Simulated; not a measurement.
GaN: element substitutions

Consider GaN in the wurtzite structure (space group P6_3mc, No. 186; a = 3.183 Å, c = 5.184 Å).

Each row replaces one element on all its sites; cell and atoms are relaxed.

Level of theory: r2SCAN, scalar-relativistic without spin-orbit coupling.

| change | lattice parameter a | c/a ratio |
|---|---|---|
| base | 3.183 Å | 1.628 |
| N → B | – | – |
| Ga → Al | 3.107 Å | 1.603 |
| N → Sb | 4.321 Å | 1.650 |
| Ga → B | 2.544 Å | 1.654 |

Stability against distortions was not tested. As relaxed here, GaB is a hypothetical phase, not in the database extracts checked. For GaSb in this form, whether it has been made was not checked. All final runs are without spin polarisation. GaB (to P6_3/mmc) changed shape or symmetry markedly on relaxing and may have left the parent's structure type. This is not the usual structure of GaSb (zincblende) or BN (layered hexagonal) at room temperature and ambient pressure; the BN row is for its wurtzite form.
